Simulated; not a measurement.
**BaTiO3: energy against volume**

BaTiO3 (cubic perovskite, Pm-3m, 12.986 Å³/atom at rest, cube axes along x, y and z) under an equal strain ε along all three axes. PBE in a plane-wave DFT program (PAW, default set), 420 eV, 8×8×8 Γ-centred mesh, Fermi-Dirac smearing 0.05 eV; ions are relaxed within the symmetry of each cell.

Here V stands for volume and E for E less E0.

| volume (Å³/atom) | E less E0 (meV/atom) | pressure (GPa) |
|---|---|---|
| 11.852 | ? | ? |
| 12.297 | 20.55 | 10.04 |
| 12.524 | 8.95 | 6.40 |
| 12.753 | 2.14 | 3.07 |
| 12.986 | 0.00 | 0.00 |
| 13.221 | 2.08 | -2.81 |
| 13.459 | 8.19 | -5.38 |
| 13.700 | 18.07 | -7.73 |

**Question.** Fit E against V with the third-order Birch-Murnaghan form, a cubic in V^(-2/3), and predict the withheld value at V = 11.852.

**Answer.** With u = V^(-2/3) - 0.181, the rows have u = 0.006701, 0.004426, 0.002200, 0.000002, -0.002149, -0.004264, -0.006343. Least squares gives E = -0.017 - 3.81·u + 453740·u² + 752079·u³. Residuals (row less fit): -0.008, 0.030, -0.039, 0.017, 0.001, -0.001, -0.001; standard error 0.030 (degrees of freedom: 3). Its minimum lies at u = 0.000004, so V0 = (0.181004)^(-3/2) = 12.99. There d²E/du² = 907500 and d³E/du³ = 4512000, so B0 = (4/9) × 12.99^(-7/3) × 907500 × 0.160218 = 163 GPa (the last factor turns the table's units into GPa). At the withheld row, u = 0.011371, so E = -0.017 - 3.81 × 0.011371 + 453740 × 0.011371² + 752079 × 0.011371³ = 59.714 meV/atom. The calculation gives 59.52 meV/atom, 0.194 meV/atom below the prediction (0.3 % of the range of E in the table). The row lies outside the fitted rows, so this is an extrapolation. From the scatter of the fitted rows alone, a prediction at this place has a standard error of 0.225 meV/atom, so the miss is 0.9 times that.

The primitive cell can neither tilt nor turn polar against its symmetry, as such crystals can under strain. Other structures, which can take over under pressure, weren't tried. BaTiO3 is here the ideal cubic form; the compound distorts at low or room temperature. Rows are the converged runs of the series near zero and its far end; series whose fitted rows scatter by over a few per cent of the range, as at a crossing or softening among them, aren't shown in this form.
